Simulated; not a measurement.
**Formation energies phosphides, arsenides and antimonides: r2SCAN from PBE**

Each is the energy of the compound less that of its elements in their usual solids (graphite, black P, α-B, solid Br, I and Hg) or diatomic gases, per atom. Values in eV/atom. Rows that turn metallic or change their spin order or moment between the two levels are left out.

All numbers come from an electronic-structure code, plane waves with PAW, the program's default PAW set, cutoff 420 eV, 500 eV for r2SCAN. The structures are at rest with PBE+D3(BJ); other levels are single points on them. Neutral cells; Fermi-Dirac smearing of at most 0.10 eV in the solids, energies taken to zero width. The lattices are those relaxed with PBE+D3(BJ), so at other levels the solids can be strained, which adds to the spread. A dispersion term (D3(BJ), or D4 for r2SCAN) was computed beside these levels and is taken off wherever the name lacks it. No zero-point or thermal terms. Spin-orbit coupling is left out. † marks rows with a model cell or a structure that isn't matched here to a measured phase.

| system | spin state with PBE | PBE | r2SCAN |
|---|---|---|---|
| 1. InGaSbAs (Pmm2) † | solids without spin | -0.18 | ? |
| 2. GaSi2P (Pmn2₁) † | solids without spin | -0.20 | -0.24 |
| 3. ZnSiP2 (chalcopyrite) | solids without spin | -0.35 | -0.43 |
| 4. Al3GaAs4 (P-4m2) † | solids without spin | -0.46 | -0.60 |
| 5. GaP (zinc blende) | solids without spin | -0.45 | -0.55 |
| 6. AlGaAs2 (P-4m2) † | solids without spin | -0.42 | -0.55 |
| 7. InP (P6₃/mmc) † | solids without spin | -0.01 | -0.12 |
| 8. GaSi6P (Pmm2) † | solids without spin | -0.07 | -0.09 |

Question: Fit a straight line of the r2SCAN value against the PBE value to the complete rows and predict the withheld entry.

Answer: With x = the PBE value and y = the r2SCAN value, the seven complete rows give Σx = -1.96, Σy = -2.58, Σx² = 0.7580, Σxy = 0.9605. The slope is b = (nΣxy − ΣxΣy)/(nΣx² − (Σx)²) = 1.138 and the intercept a = (Σy − bΣx)/n = -0.050 eV/atom. The fitted rows themselves scatter about the line by 0.03 eV/atom (root mean square; median size 0.03), most for row 7 (-0.06). For row 1, x = -0.18 gives y = -0.050 + (1.138) × (-0.18) = -0.25 eV/atom. The run itself gives -0.29 eV/atom, so the line misses by 0.04 eV/atom.
